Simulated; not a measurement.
Start from InSe in the beta-GaS type structure (space group P6_3/mmc, No. 194; a = 4.032 Å, c = 16.764 Å; layered, stacked along the Cartesian z axis). Axes: x lies along a and z along c of the hexagonal cell.

Method: Kohn–Sham DFT with the PBE-D3(BJ) functional, run with PAW and 420 eV plane waves, no spin-orbit coupling.

Base values:

The valence-band top at Γ comes out as 0.00, -1.09, -1.09 eV and the pressure comes out as 0.0 kbar.

The change: strain tensor (xx, yy, zz, yz, xz, xy) = (−0.54, +0.60, −1.41, +1.03, +1.29, −1.78) %; the atoms relax in the strained cell.

Problem. What happens to the energy relative to the base, valence-band top at Γ and pressure?

Solution. The energy grows by 4.1 meV/atom; the valence-band top at Γ (three highest levels, from the VBM) changes from 0.00, -1.09, -1.09 eV to 0.00, -1.08, -1.18 eV; the pressure (mean of the normal stresses, compression positive) goes from zero to 3.5 kbar.

The levels and masses belong to the bands next to the band gap. Stability against distortions was not tested.
